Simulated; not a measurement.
Structure of amorphous Si16Ge8O48 (periodic cell): The frame is taken from the quench, at a set temperature of 300 K (mean kinetic temperature of the stretch 316 K), run with the CHGNet potential and a short-range wall. O atoms were pushed apart under 1.9 Å during the dynamics, to hinder bonds among them. The volume is set by the preparation, not predicted. It is a model cell: composition and starting density were chosen by hand, and all elements were melted together. The stretch lasted under a few ps.

```
GeO6Si2
1.0
   10.11095     0.00000     0.00000
    0.00000    10.11095     0.00000
    0.00000     0.00000    10.11095
Si Ge O
16 8 48
Direct
  0.37380   0.69229   0.18441
  0.85109   0.26299   0.35600
  0.14514   0.91494   0.22511
  0.33465   0.63076   0.90269
  0.16193   0.10424   0.63560
  0.27035   0.14665   0.33663
  0.96880   0.76469   0.38751
  0.22458   0.18285   0.89252
  0.33600   0.42869   0.35097
  0.91274   0.46472   0.68164
  0.00075   0.96696   0.96502
  0.16843   0.88073   0.79727
  0.62902   0.97991   0.69730
  0.87187   0.17003   0.64213
  0.60274   0.35303   0.48137
  0.51417   0.14374   0.92258
  0.67239   0.73794   0.29945
  0.76231   0.72001   0.60716
  0.77198   0.51146   0.05097
  0.54114   0.03426   0.42446
  0.56618   0.44049   0.80249
  0.77707   0.17257   0.08229
  0.06377   0.46953   0.39348
  0.07330   0.45862   0.93409
  0.04432   0.62936   0.34443
  0.74639   0.08292   0.68912
  0.21371   0.54190   0.97377
  0.39592   0.04913   0.33272
  0.70700   0.58617   0.19142
  0.55244   0.28001   0.85398
  0.98251   0.33961   0.29952
  0.07631   0.87961   0.36560
  0.61094   0.12055   0.04851
  0.48165   0.42979   0.41066
  0.20228   0.15095   0.48363
  0.84897   0.31940   0.70362
  0.18968   0.07191   0.21615
  0.69333   0.83413   0.72191
  0.11951   0.28102   0.96672
  0.41428   0.53283   0.80620
  0.36045   0.15028   0.96669
  0.89308   0.16473   0.48007
  0.92175   0.76957   0.54407
  0.80152   0.56978   0.70081
  0.82077   0.15054   0.24171
  0.23924   0.20792   0.72725
  0.66841   0.67193   0.46809
  0.87645   0.07293   0.96796
  0.29932   0.29309   0.28170
  0.60054   0.41708   0.62941
  0.73049   0.37391   0.38478
  0.26729   0.75679   0.82090
  0.58189   0.19667   0.47180
  0.54115   0.03213   0.81814
  0.95590   0.46007   0.52774
  0.49883   0.74196   0.27139
  0.15823   0.02160   0.90604
  0.78416   0.33430   0.03425
  0.93708   0.54631   0.01264
  0.20992   0.95847   0.66336
  0.66231   0.53211   0.91861
  0.05586   0.48785   0.76188
  0.22544   0.46529   0.46286
  0.65329   0.93282   0.33367
  0.31646   0.55239   0.24736
  0.01642   0.85323   0.84242
  0.84642   0.78665   0.28460
  0.41666   0.68397   0.02582
  0.03363   0.89818   0.10330
  0.00999   0.10298   0.67958
  0.52125   0.97213   0.57692
  0.25779   0.80635   0.18153
```

Method: PBE, scalar-relativistic without spin-orbit coupling (plane waves to 420 eV, PAW). Sampling: the zone centre alone; Fermi-Dirac width 0.02 eV; no spin polarisation.

### Question
What static pressure (without the ions' kinetic part) does the frame have on this sampling and cutoff?

### Answer
1.67 GPa

### Question
What forces act on the atoms?

### Answer

```tsv
atom	Fx	Fy	Fz
Si1	0.27	0.13	0.41
Si2	-0.13	0.09	0.57
Si3	0.21	-0.43	-1.40
Si4	-1.61	-0.81	0.18
Si5	0.28	1.80	-3.38
Si6	-0.29	-1.17	-0.34
Si7	-2.17	-0.70	-0.13
Si8	-0.78	0.16	-0.51
Si9	0.91	2.82	0.14
Si10	2.62	-0.72	-1.61
Si11	-0.72	0.04	0.11
Si12	0.83	-0.70	-0.05
Si13	-1.19	-0.83	-0.34
Si14	-1.15	0.68	-1.19
Si15	-0.69	0.76	0.10
Si16	1.29	0.80	1.15
Ge17	0.82	1.29	0.91
Ge18	0.74	-0.85	-0.75
Ge19	-0.70	-0.76	0.61
Ge20	1.68	-1.04	-3.46
Ge21	0.38	1.00	-0.61
Ge22	-1.33	-0.69	-1.86
Ge23	-1.00	-0.63	1.36
Ge24	-1.22	-0.28	-0.16
O25	0.18	0.63	-0.84
O26	1.64	1.08	-0.55
O27	1.39	1.02	0.12
O28	0.26	0.00	0.46
O29	-0.18	0.03	-0.29
O30	-0.24	0.49	-0.20
O31	1.15	0.98	-0.18
O32	0.92	1.05	-0.19
O33	0.45	-0.14	0.77
O34	-0.24	0.11	-0.30
O35	-0.56	-0.29	0.49
O36	0.15	-1.64	0.65
O37	-1.08	-0.60	0.58
O38	0.25	-0.88	-0.17
O39	0.12	0.52	-0.62
O40	0.60	-0.30	-0.66
O41	-0.17	0.38	0.23
O42	-1.11	1.17	0.12
O43	-0.05	0.14	0.23
O44	-1.48	2.94	0.19
O45	0.17	0.01	1.41
O46	0.56	0.50	2.96
O47	-0.08	-0.05	0.59
O48	1.31	-0.95	-0.10
O49	-0.30	-0.86	-0.73
O50	-0.01	-0.05	0.67
O51	1.58	-0.91	0.01
O52	-0.29	0.75	-0.07
O53	-0.01	-0.26	0.32
O54	-0.71	-1.81	-0.07
O55	-0.01	-0.04	0.35
O56	-0.73	-0.43	-0.61
O57	-0.17	0.81	0.38
O58	0.37	0.56	0.03
O59	1.83	-0.23	-0.35
O60	0.64	-2.73	0.48
O61	-0.98	0.29	-1.03
O62	-1.19	-0.60	0.25
O63	-0.68	-0.86	-0.04
O64	-0.32	0.52	0.62
O65	0.47	0.24	-0.91
O66	-0.98	0.19	0.46
O67	0.08	-0.24	0.11
O68	0.48	0.13	1.02
O69	0.15	0.40	0.35
O70	0.02	-0.13	1.02
O71	-0.09	-1.27	2.68
O72	-0.20	0.38	0.61
```
(forces in eV/Å)
